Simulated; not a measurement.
HfS2: band gap against strain

HfS2 (1T layered, P-3m1, 20.260 Å³/atom at rest, c along z) under an equal strain ε in the (0001) plane with the normal axis free, as in a coherent film. PBEsol-D3(BJ) in a plane-wave DFT program (PAW, default set), 420 eV, 11×11×6 Γ-centred mesh, Fermi-Dirac smearing 0.05 eV; ions are relaxed within the symmetry of each cell. Gaps are the smallest over the k-mesh and a band path, without spin-orbit coupling; in all rows the valence edge lies at Γ and the conduction edge at about 1.2 Å⁻¹ from Γ.

Here s stands for strain and Eg for gap.

| strain (%) | gap (eV) |
|---|---|
| -3.00 | ? |
| -1.50 | 0.32 |
| -1.00 | 0.36 |
| -0.50 | 0.41 |
| 0.00 | 0.45 |

Problem. Fit Eg against s with a straight line, and predict the withheld value at s = -3.00.

Solution. Means: s -0.75000, Eg 0.385. About the means, the sum of products is 0.11000 and the sum of squares of s is 1.2500; the slope is their ratio. Least squares gives Eg = 0.451 + 0.0880·s. Residuals (row less fit): 0.001, -0.003, 0.003, -0.001; standard error 0.003 (degrees of freedom: 2). Over these rows the gap moves by 8.8 ± 0.3 eV per unit strain. At the withheld row, Eg = 0.451 + 0.0880 × (-3.0) = 0.187 eV. The calculation gives 0.19 eV, which the fit meets to the printed digits. The row lies outside the fitted rows, so this is an extrapolation. The fitted rows scatter only by rounding.

Spin-orbit coupling is left out, which can shift this property for HfS2. Rows are the converged runs of the series near zero and its far end; series whose fitted rows scatter by over a few per cent of the range, as at a crossing or softening among them, aren't shown in this form. Most that stay on the fit to the last digits aren't either.
